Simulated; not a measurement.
Take ZnGeP2 in the chalcopyrite structure (space group I-42d, No. 122; a = 5.500 Å, c = 10.845 Å) as the base. Axes: x, y, z lie along a, b, c of the conventional cell.

Level of theory: Kohn–Sham DFT with the PBE functional, run with PAW and 420 eV plane waves, no spin-orbit coupling.

Now apply this change: uniaxial strain ε_xx = −0.75 %, all other strain components held at zero, atoms relaxed at fixed cell.

What does the calculation give for the energy relative to the base and stress after the change?

The energy goes up by 0.4 meV/atom; the stress (xx, yy, zz, yz, xz, xy; compression positive) amounts to (0.91, 0.39, 0.40, 0.00, 0.00, 0.00) GPa.

No phonon test of stability was made.
